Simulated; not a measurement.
## Unnamed-code run on LuGa₅Co (P4/mmm, 7 atoms in the cell): self-consistent single point

Method: PBEsol, PAW files made with PBE (plane waves; the unnamed code).

Input as run:

Unnamed-code input:
```yaml
# LuGa5Co
crystal:
  lattice:
    - [4.205300, 0.000000, 0.000000]
    - [0.000000, 4.205300, 0.000000]
    - [0.000000, 0.000000, 6.751000]
  atoms:
    - { symbol: Lu, position: [0.000000, 0.000000, 0.000000] }
    - { symbol: Ga, position: [0.000000, 0.500000, 0.307730] }
    - { symbol: Ga, position: [0.000000, 0.500000, 0.692270] }
    - { symbol: Ga, position: [0.500000, 0.000000, 0.307730] }
    - { symbol: Ga, position: [0.500000, 0.000000, 0.692270] }
    - { symbol: Ga, position: [0.500000, 0.500000, 0.000000] }
    - { symbol: Co, position: [0.000000, 0.000000, 0.500000] }
basis:
  ecutwfc: 30.9 Ry
kpoints:
  mp_grid:
    grid: [5, 5, 3]
hamiltonian:
  xc: pbesol
  pseudopotentials:
    paw: { folder: ./paw }
    kind: paw
scf:
  occupations:
    method: fermi_dirac
    width: 0.0073 Ry
output:
  forces: true
  eigenvalues: true
  stress: true
```

The program printed (abridged):

```
WARN dft: RAYON_NUM_THREADS=1 ignored (pool sized by the plan → 1); use --threads N
Pseudopotentials: kind: paw
Pseudopotential: Lu, paw, valence charge 25
Pseudopotential: Ga, paw, valence charge 13
Pseudopotential: Co, paw, valence charge 17
Crystal: 7 atoms, lattice volume = 119.388 Å³
Basis set: ecut = 420.4159175005146 eV, 2307 PW (Γ), exchange–correlation on 60×60×96 points (8 copies of the dense FFT grid, shifted against one another)
Bands: 65, of which v1, the nominal top of the filled ones, is band 54 counted from 1 (53 counted from 0)
Symmetry: 16 space group operations
Space group: P4/mmm (ITA 123), of the structure as read, at distance tolerance 4.9e-5 Å
k-points: 12 of 75
PAW frozen core: Lu, regenerated for the run's functional, and the local potential with it
PAW frozen core: Ga, regenerated for the run's functional, and the local potential with it
PAW frozen core: Co, regenerated for the run's functional, and the local potential with it
Initial density: superposition of atomic densities (chi_scale 0.1, normalization cell, long waves kept (reshape's long-wave potential 0.08 eV rms))
Initial wavefunctions: pseudopotential atomic-orbital guess
Eigensolver: davidson
Functional: x = pbesol(κ = 0.804, μ = 0.12345679012345678), c = pbesol(β = 0.046)
SCF iter   1: F=—  HF=-38427.687274 eV  |F-HF|=—  |Δ(HF+E_count)|=         —  Δρ=6.56e-2  dr2=1.44e1  ethr=3.10e-3  ⟨swp⟩=6.3  Hψ=3043  notcnv=0  defer=1
all-band conjugate gradients solve this SCF's bands
preconditioner: auto → Kerker (q_TF=auto, 2.679 Å⁻¹)
SCF iter   2: F=—  HF=-38425.821895 eV  |F-HF|=—  |Δ(HF+E_count)|=    1.87e0  Δρ=3.95e-2  dr2=5.69e0  ethr=3.10e-3  ⟨swp⟩=3.9  Hψ=1737  notcnv=0  defer=21
SCF iter   3: F=—  HF=-38425.170242 eV  |F-HF|=—  |Δ(HF+E_count)|=   6.52e-1  Δρ=2.39e-2  dr2=2.06e0  ethr=3.10e-3  ⟨swp⟩=3.4  Hψ=1726  notcnv=0  defer=22
SCF iter   4: F=—  HF=-38424.450812 eV  |F-HF|=—  |Δ(HF+E_count)|=   7.19e-1  Δρ=1.15e-2  dr2=3.06e-1  ethr=1.93e-3  ⟨swp⟩=4.0  Hψ=2035  notcnv=0  defer=22
SCF iter   5: F=—  HF=-38424.428454 eV  |F-HF|=—  |Δ(HF+E_count)|=   2.24e-2  Δρ=7.17e-3  dr2=1.37e-1  ethr=2.86e-4  ⟨swp⟩=2.8  Hψ=1652  notcnv=0  defer=24
SCF iter   6: F=—  HF=-38424.395747 eV  |F-HF|=—  |Δ(HF+E_count)|=   3.27e-2  Δρ=1.95e-3  dr2=6.96e-3  ethr=1.28e-4  ⟨swp⟩=3.2  Hψ=1685  notcnv=0  defer=24
SCF iter   7: F=—  HF=-38424.400552 eV  |F-HF|=—  |Δ(HF+E_count)|=   4.81e-3  Δρ=1.28e-3  dr2=4.15e-3  ethr=6.51e-6  ⟨swp⟩=2.8  Hψ=1812  notcnv=0  defer=24
SCF iter   8: F=—  HF=-38424.400508 eV  |F-HF|=—  |Δ(HF+E_count)|=   4.41e-5  Δρ=6.73e-4  dr2=6.97e-4  ethr=3.88e-6  ⟨swp⟩=2.4  Hψ=1335  notcnv=0  defer=24
SCF iter   9: F=—  HF=-38424.400498 eV  |F-HF|=—  |Δ(HF+E_count)|=   9.80e-6  Δρ=3.21e-4  dr2=8.46e-5  ethr=6.51e-7  ⟨swp⟩=2.0  Hψ=1388  notcnv=0  defer=24
SCF iter  10: F=—  HF=-38424.400463 eV  |F-HF|=—  |Δ(HF+E_count)|=   3.52e-5  Δρ=1.25e-4  dr2=1.93e-5  ethr=7.90e-8  ⟨swp⟩=2.8  Hψ=1617  notcnv=0  defer=24
SCF iter  11: F=—  HF=-38424.400431 eV  |F-HF|=—  |Δ(HF+E_count)|=   3.15e-5  Δρ=7.99e-5  dr2=9.76e-6  ethr=1.80e-8  ⟨swp⟩=2.9  Hψ=1526  notcnv=0  defer=24
SCF iter  12: F=—  HF=-38424.400432 eV  |F-HF|=—  |Δ(HF+E_count)|=   1.10e-6  Δρ=3.62e-5  dr2=1.78e-6  ethr=9.12e-9  ⟨swp⟩=2.1  Hψ=1310  notcnv=0  defer=24
SCF iter  13: F=—  HF=-38424.400432 eV  |F-HF|=—  |Δ(HF+E_count)|=   2.56e-7  Δρ=1.32e-5  dr2=1.15e-7  ethr=1.66e-9  ⟨swp⟩=3.2  Hψ=1761  notcnv=0  defer=24
SCF iter  14: F=—  HF=-38424.400432 eV  |F-HF|=—  |Δ(HF+E_count)|=   5.16e-8  Δρ=4.46e-6  dr2=4.85e-8  ethr=9.35e-11  ⟨swp⟩=15.2  Hψ=5309  notcnv=0
SCF iter  15: F=-38424.400432 eV  HF=-38424.400432 eV  |F-HF|=1.52e-8  |Δ(HF+E_count)|=   5.16e-8  Δρ=3.21e-6  dr2=2.10e-8  ethr=4.54e-11  ⟨swp⟩=6.1  Hψ=3694  notcnv=0
SCF 1 converged in 15 iterations: F = -38424.400432 eV  dr2 = 2.10e-8
SCF converged after 15 iterations
Free energy (F): -38424.400432 eV
Harris-Foulkes:  -38424.400432 eV  (|F-HF|=1.52e-8)
Internal energy: -38424.303543 eV  (E = F + TS)
E sigma→0 (E₀):  -38424.351987 eV
Entropy (-TS):   -0.096890 eV (-13.841 meV/atom)
Fermi energy:    12.831368 eV
--- Per-component energies (eV) ---
  E_band       = -346.224912
  E_kinetic    = 1278.370431
  E_local      = -16179.992804  (includes V_loc(G=0)·N_el)
  E_nonlocal   = 653.487630
  E_hartree    = 8429.018451
  E_xc         = -617.432845
  E_vxc        = -657.457745  (∫ρ·V_xc dr)
  E_paw        = -18590.679191  (= ΣΔE_a)
  E_vpaw       = -2298.661950  (= ΣTr[D̂ρ^β])
  E_aug_tail   = -0.001085  (compensation charges beyond the density's cutoff)
  E_ewald      = -13402.769329
  E_core_change = 5.695200  (= ΣΔE_core)
  E_smearing   = -0.096890  (= −TS)
  E_closure    = 0.000000  (closes the sum)
  Σ components = -38424.400432   (vs F -38424.400432, Δ=0.00e0)
--- Forces (eV/Å), atoms counted from 1 ---
  atom   1  Lu    -0.00000000     0.00000000     0.00000000
  atom   2  Ga     0.00000000     0.00000000     0.02723320
  atom   3  Ga     0.00000000     0.00000000    -0.02723320
  atom   4  Ga     0.00000000     0.00000000     0.02723320
  atom   5  Ga     0.00000000     0.00000000    -0.02723320
  atom   6  Ga     0.00000000    -0.00000000     0.00000000
  atom   7  Co    -0.00000000     0.00000000     0.00000000
  max |Σ_I F_I| component: 3.12e-17 eV/Å
--- Stress (GPa, compression-positive) ---
       -5.043616       0.000000       0.000000
        0.000000      -5.043616       0.000000
        0.000000       0.000000      -5.310085
  P = ⅓ Tr σ = -5.1324 GPa (-51.324 kbar)
  The stress holds the Pulay correction. Without it, at fixed plane waves, as pw.x and ABINIT print it: P = -5.1879 GPa
--- Band table (eV; the first three rows and the last of 12) ---
  k-point 0: bands = ["-81.5489", "-45.0365", "-45.0365", "-44.9315", "-43.2289", "-13.9556", "-13.9339", "-13.9339", "-2.2646", "-2.1981", "-2.1684", "-2.1485", "-2.1476", "-2.1267", "-2.1267", "-2.1073", "-2.1073", "-2.1024", "-2.0124", "-2.0124", [...]
  k-point 1: bands = ["-81.5489", "-45.0365", "-45.0365", "-44.9315", "-43.2289", "-13.9560", "-13.9339", "-13.9339", "-2.2406", "-2.1895", "-2.1879", "-2.1879", "-2.1579", "-2.1479", "-2.1383", "-2.1223", "-2.0338", "-2.0338", "-1.9991", "-1.9991", [...]
  k-point 2: bands = ["-81.5489", "-45.0366", "-45.0365", "-44.9314", "-43.2287", "-13.9538", "-13.9509", "-13.9332", "-2.2472", "-2.1710", "-2.1650", "-2.1280", "-2.1256", "-2.1220", "-2.1179", "-2.0977", "-2.0937", "-2.0730", "-2.0361", "-2.0275", [...]
  k-point 11: bands = ["-81.5488", "-45.0368", "-45.0368", "-44.9313", "-43.2278", "-13.9717", "-13.9706", "-13.9465", "-2.1975", "-2.1836", "-2.1717", "-2.1454", "-2.0764", "-2.0737", "-2.0567", "-2.0469", "-2.0411", "-2.0286", "-2.0224", [...]
```

The run converged in 15 iterations.

The starting cell comes from a database of computed structures (which also holds hypothetical and non-ambient phases and stackings), without a prior relaxation at this level. Spin-orbit coupling is off. Spin polarisation is off. With a pressure of about -5 GPa the cell is away from its equilibrium volume at this level. The unnamed code's pressure includes its estimate of the finite-basis (Pulay) stress.
